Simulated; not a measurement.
# Mg2Sn: biaxial strain +2.64 %, plane normal [111], relaxed out of plane

Base system: Mg₂Sn (space group Fm-3m, No. 225; a = 6.7471 Å; relaxed with 0.1 eV smearing). Axes: x, y, z lie along the cube axes.

One thing is altered: biaxial strain +2.64 %, plane normal [111], relaxed out of plane (Cartesian); in-plane vectors clamped, the third vector and the atoms free.

Level of theory: PBEsol, PAW, cutoff 420 eV, no spin-orbit coupling. Γ-centred 15×15×15 mesh, Fermi–Dirac width 0.1 eV.

* **Space group**: R-3m (No. 166) (base Fm-3m (No. 225))
* **Energy relative to the base (free energy F)**: +9.9 meV/atom
* **Pressure (mean of the normal stresses, compression positive)**: -1.5 GPa (base 0.0 GPa)
* **Band gap**: zero (base zero)
* **Out-of-plane strain**: -1.38 %
* **Ratio −ε⊥/ε∥**: 0.52
* **Mean in-plane stress (compression positive)**: -2.2 GPa

Final structure (turned so that z lies along the plane normal):

```
CELL_PARAMETERS angstrom
      4.89687     0.00000     0.00000
      2.44844     4.24082     0.00000
      2.44844    -1.41361     3.84186
ATOMIC_POSITIONS crystal
  Sn 0.00000 0.00000 0.00000
  Mg 0.49506 0.25247 0.75741
  Mg 0.50494 0.74753 0.24259
```

Whether these cells are dynamically stable was not tested.
